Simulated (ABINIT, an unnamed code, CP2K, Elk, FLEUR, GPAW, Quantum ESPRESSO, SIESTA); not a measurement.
## ZrO2 (Fm-3m, 3 atoms in the cell) computed with different codes at matched settings

Self-consistent single point.

```yaml
crystal:
  lattice:
    - [0.00000, 2.57478, 2.57478]
    - [2.57478, 0.00000, 2.57478]
    - [2.57478, 2.57478, 0.00000]
  atoms:
    - { symbol: Zr, position: [0.00000, 0.00000, 0.00000] }
    - { symbol: O, position: [0.25000, 0.25000, 0.25000] }
    - { symbol: O, position: [0.75000, 0.75000, 0.75000] }
```

All programs got the same cell, k-point mesh and kind of occupations (in the unnamed code's words: kpoints.mp_grid.grid = 6 6 6; scf.occupations.method = fermi_dirac; scf.occupations.width = 0.05 eV); potentials, basis and cutoffs are each program's usual ones.

```
code                                                                                                                                model  pressure (GPa)  gap on the mesh (eV)  k-points           cutoff
----------------  -----------------------------------------------------------------------------------------------------------------------  --------------  --------------------  --------  ---------------
Quantum ESPRESSO                                                                        PBE, SSSP 1.1.2 efficiency (PBE) pseudopotentials           -4.89                 3.260        16            55 Ry
CP2K                                                              PBE, GPW, DZVP-MOLOPT-SR-GTH basis, GTH-PBE potentials (GTH_POTENTIALS)           -4.60                 3.237       112      grid 500 Ry
Elk                                        PBE, all-electron FP-LAPW, Elk's shipped species files, APW+lo basis with extra local orbitals               –                 3.273        16         rgkmax 8
unnamed                                                                                                            PBE, default PAW files           -5.11                 3.264        16           420 eV
FLEUR                                                                        PBE, all-electron FLAPW (FLEUR), scalar-relativistic valence               –                 3.270        16  Kmax 4.3 1/bohr
ABINIT                                                           PBE, norm-conserving pseudopotentials (PseudoDojo nc-sr-05 PBE standard)           -4.84                 3.268        16            42 Ha
GPAW                                                                                         PBE, GPAW PAW datasets PBE (gpaw-data 1.0.1)               –                 3.260        16           950 eV
SIESTA            GGA PBE, numerical atomic orbitals TZP, PseudoDojo PBE standard norm-conserving potentials (rewritten from UPF to PSML)           -4.70                 3.025       132      grid 300 Ry
```

A dash marks a value that a program does not give, or that is left out as unsure.

Gaps are read on the mesh.

The spread over the programs that give each value: pressure within 0.51 GPa; gap on the mesh within 0.248 eV.

The starting cell has typed, rounded lattice constants, without a prior relaxation at this level. Its lattice was rescaled by a random factor within 2.5 % of one. On the unnamed code's run: In the base run, with a pressure of about -4 GPa the cell is away from its equilibrium volume at this level.

Question: Why do the programs differ, and what cannot be compared?

Answer: Differences of this kind can come from the potentials, where these differ, and from what each basis and cutoff leave unconverged. The zero of total energies and Fermi levels follows the potentials and each program's conventions, so they are not compared here. CP2K and SIESTA use small atom-centred bases, whose incompleteness enters pressures, forces and empty levels differently from a plane-wave cutoff. Elk and FLEUR treat all electrons, but the usual bases taken here (sphere radii, linearisation, local orbitals, empty states) were not tested for convergence, so the values are no reference for the others. The unnamed code's pressure is given at a fixed set of plane waves, as the other plane-wave codes print theirs; with its correction for the finite basis it is -4.47 GPa (the shift of 0.65 GPa shows how far the cutoff is from converged). The pressure of GPAW is left out: its cutoff lies under the one at which its stress was checked. The programs reduce the same mesh by symmetry to different extents, which changes the work and not the result. In the gap, SIESTA (by 0.237) lies more than 0.12 eV from the median of the plane-wave programs.

The unnamed code is an electronic-structure program.

Keys are those of the unnamed code.
